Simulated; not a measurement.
The starting structures come from a database of crystals and need not be the phases stable at ambient conditions.

**Evanescent states of HfIN (R-3m, not sure to be the ambient phase, 6 atoms a cell, 20.4 Å³ an atom) along the normal of (110)**

The numbers are results of r2SCAN (plane waves, PAW), not measurements.

No gap correction and no spin-orbit coupling.

Energies count from the valence-band top; κ is the least over a 6×4 mesh across the current.

| E (eV) | κ (1/Å) | where |
|---|---|---|
| 0.04 | 0.056 | off Γ |
| 0.12 | 0.095 | off Γ |
| 0.20 | 0.120 | off Γ |
| 0.28 | (withheld) | off Γ |
| 0.36 | (withheld) | Γ |
| 0.44 | (withheld) | Γ |
| 0.52 | (withheld) | Γ |
| 0.60 | (withheld) | Γ |
| 0.68 | (withheld) | Γ |
| 0.76 | (withheld) | Γ |
| 0.84 | (withheld) | Γ |
| 0.92 | (withheld) | Γ |
| 1.00 | 0.191 | off Γ |
| 1.08 | 0.153 | off Γ |
| 1.16 | 0.101 | off Γ |

Problem. What belongs in the gaps?

Solution. 
- 0.28, κ (1/Å): 0.139
- 0.36, κ (1/Å): 0.150
- 0.44, κ (1/Å): 0.160
- 0.52, κ (1/Å): 0.169
- 0.60, κ (1/Å): 0.177
- 0.68, κ (1/Å): 0.184
- 0.76, κ (1/Å): 0.190
- 0.84, κ (1/Å): 0.196
- 0.92, κ (1/Å): 0.202
